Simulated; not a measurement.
# (Al,Ga)2O3: Al5Ga3O12

A 60-atom cell of (Al,Ga)2O3 started in the corundum structure, site fractions Al 0.625, Ga 0.375, short-range order -0.16 among the nearest mixed sites (0 is random, a negative value favours unlike neighbours), space group P1 at the end.

The mixing enthalpy is taken against the end members in the corundum type (which need not be the stable form of Ga2O3), relaxed in the same cell and mesh.

The numbers are results of PBE (plane waves to 420 eV, PAW), not measurements. No spin–orbit coupling; PBE gaps are too small against experiment. Its k-point mesh 3×4×2, Fermi–Dirac width 0.01 eV.

| Item | Value |
|---|---|
| volume per atom | 9.24 Å³ |
| Al–O bonds (within 1.22 times the sum of covalent radii) | 1.944 Å on average, from 1.864 to 2.050 (90) |
| Ga–O bonds (within 1.22 times the sum of covalent radii) | 2.013 Å on average, from 1.916 to 2.129 (54) |
| mixing enthalpy per site of the mixed sublattice | 29 meV |
| departure of the mean lattice parameter from Vegard's line | under 0.15 %, inside the noise of the relaxations |
| PBE gap over the mesh and listed points off it | 4.11 eV |

```yaml
crystal:
  lattice:
    - [7.35466, 4.24624, -0.00237]
    - [-2.45140, 4.24597, 0.00062]
    - [-0.00406, -0.00040, 13.31487]
  atoms:
    - { symbol: Al, position: [0.00247, 0.00006, 0.85040] }
    - { symbol: Al, position: [0.49760, 0.50028, 0.85129] }
    - { symbol: Ga, position: [0.33233, 0.00053, 0.19012] }
    - { symbol: Ga, position: [0.16748, 0.50238, 0.52305] }
    - { symbol: Al, position: [0.83443, 0.49892, 0.18521] }
    - { symbol: Al, position: [0.66564, 0.99768, 0.51951] }
    - { symbol: Al, position: [0.00026, 0.00033, 0.34827] }
    - { symbol: Ga, position: [0.49930, 0.49885, 0.35410] }
    - { symbol: Al, position: [0.33423, 0.00000, 0.68859] }
    - { symbol: Al, position: [0.16783, 0.49962, 0.01619] }
    - { symbol: Al, position: [0.83207, 0.50052, 0.68790] }
    - { symbol: Al, position: [0.66579, 0.00025, 0.01738] }
    - { symbol: Ga, position: [0.99946, 0.99844, 0.14093] }
    - { symbol: Ga, position: [0.50090, 0.50099, 0.14138] }
    - { symbol: Al, position: [0.33265, 0.00235, 0.48076] }
    - { symbol: Al, position: [0.16776, 0.49956, 0.81518] }
    - { symbol: Ga, position: [0.83412, 0.49705, 0.47581] }
    - { symbol: Al, position: [0.66560, 0.00082, 0.81508] }
    - { symbol: Ga, position: [0.99758, 0.99950, 0.64595] }
    - { symbol: Ga, position: [0.50218, 0.50054, 0.64463] }
    - { symbol: Al, position: [0.33359, 0.99959, 0.97979] }
    - { symbol: Al, position: [0.16324, 0.49977, 0.31644] }
    - { symbol: Ga, position: [0.83327, 0.50040, 0.97415] }
    - { symbol: Al, position: [0.67027, 0.99964, 0.31368] }
    - { symbol: O, position: [0.01617, 0.66030, 0.41443] }
    - { symbol: O, position: [0.51471, 0.14415, 0.41868] }
    - { symbol: O, position: [0.34486, 0.65658, 0.75256] }
    - { symbol: O, position: [0.18332, 0.15878, 0.07851] }
    - { symbol: O, position: [0.84511, 0.15995, 0.75445] }
    - { symbol: O, position: [0.68671, 0.66472, 0.08385] }
    - { symbol: O, position: [0.82052, 0.13823, 0.41633] }
    - { symbol: O, position: [0.31597, 0.66333, 0.41651] }
    - { symbol: O, position: [0.15703, 0.15427, 0.75291] }
    - { symbol: O, position: [0.99039, 0.63731, 0.08402] }
    - { symbol: O, position: [0.65581, 0.65292, 0.75416] }
    - { symbol: O, position: [0.48719, 0.14578, 0.07851] }
    - { symbol: O, position: [0.98321, 0.35741, 0.58747] }
    - { symbol: O, position: [0.48557, 0.85619, 0.58335] }
    - { symbol: O, position: [0.32031, 0.34748, 0.91584] }
    - { symbol: O, position: [0.14929, 0.84149, 0.25261] }
    - { symbol: O, position: [0.82044, 0.86335, 0.91608] }
    - { symbol: O, position: [0.65905, 0.34027, 0.25044] }
    - { symbol: O, position: [0.82441, 0.80315, 0.58714] }
    - { symbol: O, position: [0.33402, 0.29413, 0.58364] }
    - { symbol: O, position: [0.16565, 0.80466, 0.91630] }
    - { symbol: O, position: [0.99800, 0.30854, 0.25287] }
    - { symbol: O, position: [0.65885, 0.30088, 0.91555] }
    - { symbol: O, position: [0.50699, 0.81240, 0.25024] }
    - { symbol: O, position: [0.18695, 0.85586, 0.58516] }
    - { symbol: O, position: [0.68485, 0.33400, 0.58549] }
    - { symbol: O, position: [0.51438, 0.84264, 0.91680] }
    - { symbol: O, position: [0.34093, 0.35808, 0.25044] }
    - { symbol: O, position: [0.02081, 0.34147, 0.91507] }
    - { symbol: O, position: [0.84567, 0.83871, 0.25244] }
    - { symbol: O, position: [0.16701, 0.19056, 0.41446] }
    - { symbol: O, position: [0.66532, 0.70443, 0.41848] }
    - { symbol: O, position: [0.49821, 0.18812, 0.75314] }
    - { symbol: O, position: [0.32860, 0.69643, 0.07843] }
    - { symbol: O, position: [0.99861, 0.68956, 0.75386] }
    - { symbol: O, position: [0.82502, 0.19583, 0.08401] }
```
